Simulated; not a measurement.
CsH (Fm-3m), PBEsol, rigid bands: N_v = 5.71e19 cm⁻³ at 300 K and a hole conductivity mass of 0.686 mₑ.

For 1e16 holes per cm³ at 300 K, place the Fermi level, estimate the Seebeck coefficient of a parabolic band with constant τ, and give mobility and conductivity for τ = 10 fs.

The level lies k_BT ln(N_v/p) = 0.224 eV above the valence-band maximum. S ≈ +(k_B/e)[ln(N_v/p) + 5/2] = 961 μV/K, against 956 μV/K from the full bands (mean over directions). μ = eτ/m = 25.6 cm²/(V·s) and σ = peμ = 0.0411 S/cm. τ is assumed, not computed.

Band transport and this doping are assumed; polarons and phonon drag are left out. Spin-orbit coupling is left out; where it splits the top of the valence band, N_v and the p-type Seebeck coefficient come out somewhat high without it.

Formula and space group known from diffraction (Crystallography Open Database), not checked to be the room-temperature form: CsH (Fm-3m).
